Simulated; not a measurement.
An input (PBE (PAW; 420 eV plane waves; spin-orbit coupling left out)):

Input:
```yaml
crystal:
  lattice:
    - [0.0123492896, 2.1665420436, 2.1665420436]
    - [2.1665420436, 0.0123492896, 2.1665420436]
    - [2.1788913332, 2.1788913332, 0]
  atoms:
    - { symbol: Ti, position: [0, 0, 0] }
    - { symbol: C, position: [0.5, 0.5, 0.5] }
basis: { ecutwfc: 420, ecutrho_ratio: 4, xc_grid: 2, fft_grid_basis: typed }
kpoints: { mp_grid: { grid: [23, 23, 23] } }
hamiltonian:
  xc: pbe
  dispersion: none
  pseudopotentials: { kind: paw }
scf: { occupations: { method: fermi_dirac, width: 0.1 }, convergence: { dr2_threshold: 0.0000000002 } }
relax: { f_tol: 0.005, max_steps: 50 }
output: { forces: true, stress: true }
checkpoint: { write: state.ck, write_every: 1000 }
```

Which symmetry and how many k-points will the program report, and about how many plane waves at Γ?

Space group Immm (ITA 71) with 8 operations, k-points 1728 of 12167, and 407 plane waves at Γ.

The cells carry an imposed strain or load. No phonon test of stability was made. All final runs are without spin polarisation. The cell was made from TiC in the rock salt structure (space group Fm-3m, No. 225) by this change: tensor shear ε_xy = +0.57 %.
